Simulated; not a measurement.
A set of cells, compared by their Bader charge of I.

Cell A: a slab of Rh (fcc, Fm-3m) cut along (111), 13 atoms, hexagonal cell of 4.69 Å (19.1 Å²), symmetry P31m, 8.7 Å thick under 16 Å of vacuum, in-plane vectors held at the crystal's; planes from bottom to top: Rh3 × 4 | I, its two faces unlike (dipole correction applied); added, foreign or displaced atoms, above the top plane: I bound to 3 Rh at 2.69 Å; spin state with PBE: run without spin, k-point mesh 11×11×1.
```xyz
13
Lattice="4.6933 0.0000 0.0000 2.3467 4.0646 0.0000 0.0000 0.0000 24.8658" Properties=species:S:1:pos:R:3 pbc="T T T"
Rh    -0.0006     0.0000     8.0559
Rh     1.5644     0.0000    10.2024
Rh     0.7808     1.3574    12.4185
Rh    -0.0242     0.0000    14.6031
Rh     2.3470     1.3553     8.0559
Rh     3.9111     1.3549    10.2394
Rh     3.1274     2.7072    12.4185
Rh     2.3588     1.3758    14.6031
Rh     4.6936     2.7092     8.0559
Rh     1.5644     2.7097    10.2394
Rh     5.4785     4.0646    12.4185
Rh     4.7054     2.6888    14.6031
I      1.5644     0.0000    16.7765
```

Cell B: a slab of Ni (fcc, Fm-3m) cut along (111), 13 atoms, hexagonal cell of 4.31 Å (16.1 Å²), symmetry P31m, 8.2 Å thick under 16 Å of vacuum, in-plane vectors held at the crystal's; planes from bottom to top: Ni3 × 4 | I, its two faces unlike (dipole correction applied); added, foreign or displaced atoms, above the top plane: I bound to 3 Ni at 2.59 Å; spin state with PBE: parallel moments, net moment 8.0 μB a cell, k-point mesh 12×12×1.
```
CELL_PARAMETERS angstrom
      4.31230     0.00000     0.00000
      2.15615     3.73456     0.00000
      0.00000     0.00000    24.28308
ATOMIC_POSITIONS crystal
  Ni 0.99982 0.00000 0.33080
  Ni 0.33333 0.00000 0.41328
  Ni 0.99839 0.33495 0.49698
  Ni 0.99651 0.00000 0.57976
  Ni 0.33333 0.33351 0.33080
  Ni 0.66667 0.33333 0.41339
  Ni 0.33333 0.66505 0.49698
  Ni 0.33333 0.33682 0.57976
  Ni 0.66685 0.66649 0.33080
  Ni 0.00000 0.66667 0.41339
  Ni 0.66828 0.00000 0.49698
  Ni 0.67015 0.66318 0.57976
  I  0.33333 0.00000 0.66809
```

Cell C: a slab of Pd (fcc, Fm-3m) cut along (111), 13 atoms, hexagonal cell of 4.83 Å (20.2 Å²), symmetry P31m, 9.0 Å thick under 16 Å of vacuum, in-plane vectors held at the crystal's; planes from bottom to top: Pd3 × 4 | I, its two faces unlike (dipole correction applied); added, foreign or displaced atoms, above the top plane: I bound to 3 Pd at 2.69 Å; spin state with PBE: run without spin, k-point mesh 11×11×1.
```
Pd12I
1.0
    4.83227     0.00000     0.00000
    2.41613     4.18487     0.00000
    0.00000     0.00000    25.07415
Pd I
12 1
Direct
  0.99969   0.00000   0.31944
  0.33333   0.00000   0.41051
  0.99783   0.33551   0.50094
  0.99197   0.00000   0.59191
  0.33333   0.33364   0.31944
  0.66667   0.33333   0.41038
  0.33333   0.66449   0.50094
  0.33333   0.34137   0.59191
  0.66698   0.66636   0.31944
  0.00000   0.66667   0.41038
  0.66884   0.00000   0.50094
  0.67470   0.65863   0.59191
  0.33333   0.00000   0.67671
```

Cell D: a slab of Pt (fcc, Fm-3m) cut along (111), 13 atoms, hexagonal cell of 4.86 Å (20.5 Å²), symmetry P31m, 9.1 Å thick under 16 Å of vacuum, in-plane vectors held at the crystal's; planes from bottom to top: Pt3 × 4 | I, its two faces unlike (dipole correction applied); added, foreign or displaced atoms, above the top plane: I bound to 3 Pt at 2.75 Å; spin state with PBE: run without spin, k-point mesh 11×11×1.
```
Pt12I
1.0
    4.86447     0.00000     0.00000
    2.43224     4.21276     0.00000
    0.00000     0.00000    25.14481
Pt I
12 1
Direct
  0.99980   0.00000   0.31823
  0.33333   0.00000   0.41087
  0.99562   0.33771   0.50055
  0.98864   0.00000   0.59204
  0.33333   0.33354   0.31823
  0.66667   0.33333   0.40960
  0.33333   0.66229   0.50055
  0.33333   0.34469   0.59204
  0.66687   0.66646   0.31823
  0.00000   0.66667   0.40960
  0.67105   0.00000   0.50055
  0.67803   0.65531   0.59204
  0.33333   0.00000   0.67876
```

Cell E: a slab of Cu (fcc, Fm-3m) cut along (111), 13 atoms, hexagonal cell of 4.44 Å (17.1 Å²), symmetry P31m, 8.5 Å thick under 16 Å of vacuum, in-plane vectors held at the crystal's; planes from bottom to top: Cu3 × 4 | I, its two faces unlike (dipole correction applied); added, foreign or displaced atoms, above the top plane: I bound to 3 Cu at 2.68 Å; spin state with PBE: run without spin, k-point mesh 12×12×1.
```yaml
crystal:
  lattice:
    - [4.44457, 0.00000, 0.00000]
    - [2.22228, 3.84911, 0.00000]
    - [0.00000, 0.00000, 24.49398]
  atoms:
    - { symbol: Cu, position: [0.00059, 0.00000, 0.32763] }
    - { symbol: Cu, position: [0.33333, 0.00000, 0.41331] }
    - { symbol: Cu, position: [0.99652, 0.33682, 0.49769] }
    - { symbol: Cu, position: [0.99597, 0.00000, 0.58219] }
    - { symbol: Cu, position: [0.33333, 0.33274, 0.32763] }
    - { symbol: Cu, position: [0.66667, 0.33333, 0.41192] }
    - { symbol: Cu, position: [0.33333, 0.66318, 0.49769] }
    - { symbol: Cu, position: [0.33333, 0.33736, 0.58219] }
    - { symbol: Cu, position: [0.66608, 0.66726, 0.32763] }
    - { symbol: Cu, position: [0.00000, 0.66667, 0.41192] }
    - { symbol: Cu, position: [0.67015, 0.00000, 0.49769] }
    - { symbol: Cu, position: [0.67069, 0.66264, 0.58219] }
    - { symbol: I, position: [0.33333, 0.00000, 0.67276] }
```

Cell F: a slab of Ag (fcc, Fm-3m) cut along (111), 13 atoms, hexagonal cell of 5.08 Å (22.4 Å²), symmetry P31m, 9.5 Å thick under 16 Å of vacuum, in-plane vectors held at the crystal's; planes from bottom to top: Ag3 × 4 | I, its two faces unlike (dipole correction applied); added, foreign or displaced atoms, above the top plane: I bound to 3 Ag at 2.90 Å; spin state with PBE: run without spin, k-point mesh 11×11×1.
```
Ag12I
1.0
    5.08083     0.00000     0.00000
    2.54042     4.40013     0.00000
    0.00000     0.00000    25.55891
Ag I
12 1
Direct
  0.00066   0.00000   0.31404
  0.33333   0.00000   0.40831
  0.99679   0.33655   0.50063
  0.99306   0.00000   0.59320
  0.33333   0.33267   0.31404
  0.66667   0.33333   0.40685
  0.33333   0.66345   0.50063
  0.33333   0.34027   0.59320
  0.66600   0.66733   0.31404
  0.00000   0.66667   0.40685
  0.66988   0.00000   0.50063
  0.67360   0.65973   0.59320
  0.33333   0.00000   0.68420
```

Computed with an electronic-structure code (plane waves, PAW), its PAW set soft_1, cutoff 420 eV. The structures are at rest with PBE, within the held lattices. Neutral cells; Fermi-Dirac smearing of at most 0.10 eV in the solids, energies taken to zero width. The structures are the rest points that the relaxations reached, not proven lowest. The runs are scalar-relativistic, without spin-orbit coupling. The d electrons get no Hubbard U. Spin states are those reached from the starting moments, not proven ground states. No correction for cell size. A dispersion term ran beside these levels; it doesn't touch the electrons. Electrons of density maxima off the nuclei are shared among the atoms. Mean over the atoms, with the range where they differ; positive means electrons lost.

Problem. Give the Bader charge of I (e) at the level PBE, cell by cell.

Solution. 
| cell | PBE |
|---|---|
| A | -0.08 |
| B | -0.20 |
| C | -0.05 |
| D | 0.04 |
| E | -0.26 |
| F | -0.26 |

With PBE the value is lowest for E and F and highest for D.

The program is a first-principles code.
